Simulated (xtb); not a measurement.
xtb 6.7.1, GFN1-xTB: Fe(F)(fmdH)(dme) (C[O]1CC[O](C)->[Fe]<-12([F])[NH]C=[NH]->2), charge 0, multiplicity 5, 24 atoms. The geometry is a generated start, not checked to be a minimum at this level.

```json
{
 "method": "GFN1-xTB",
 "--acc": "1 (default)",
 "--etemp (K)": "300 (default)",
 "detailed input (--input)": "none: ANC optimiser, Lindh (1995) Hessian, microcycle=20, maxdispl=1.0, hlow=0.01 (default)",
 "basis_functions": "76",
 "valence_electrons": "70"
}
```

```xyz
24

Fe     1.1497    -0.2854     0.0647
F      0.9221    -2.0276     0.7445
C      3.4654     0.9518    -0.1881
N      2.9292     0.3182    -1.2000
N      2.7285     1.1215     0.8830
H      4.4958     1.3474    -0.2391
H      3.5413     0.1995    -1.9976
H      3.2032     1.5942     1.6417
C     -0.9090     0.4903     2.4977
O     -0.8785     0.7013     1.0975
C     -2.0082     0.1651     0.4318
C     -1.8214     0.4233    -1.0660
O     -0.7114    -0.2621    -1.6048
C     -0.9756    -1.6072    -1.9785
H      0.0036     0.9325     2.8907
H     -0.9262    -0.5793     2.7319
H     -1.7873     0.9785     2.9383
H     -2.9254     0.6616     0.7858
H     -2.0862    -0.9138     0.6332
H     -1.6032     1.4868    -1.2045
H     -2.7378     0.1576    -1.6097
H     -1.2636    -2.2225    -1.1218
H     -0.0423    -1.9907    -2.3871
H     -1.7628    -1.6409    -2.7435
```

Charge 0 and multiplicity 5 are set for this test and not shown to be the ground state. GFN-xTB has no spin term: --uhf 4 sets the occupations alone.

The structure is relaxed from this start with --opt LEVEL for the levels crude, sloppy, loose, lax, normal, tight, vtight, extreme, once each. Up to the end of the extreme run atoms move by at most 0.60 Å along an axis.

Question: Choose the cheapest level whose final energy lies within 1 meV of that of extreme.

Answer: tight: 50 cycles against 68, ending 0.15 meV above.

```tsv
level	cycles	energy above the extreme run (meV)	gradient norm (eV/Å)
crude	4	22	0.27
sloppy	6	11	0.11
loose	7	10	0.071
lax	11	6.3	0.069
normal	26	2.9	0.023
tight	50	0.15	0.015
vtight	63	under 0.01	0.0048
extreme	68	—	0.0011
```
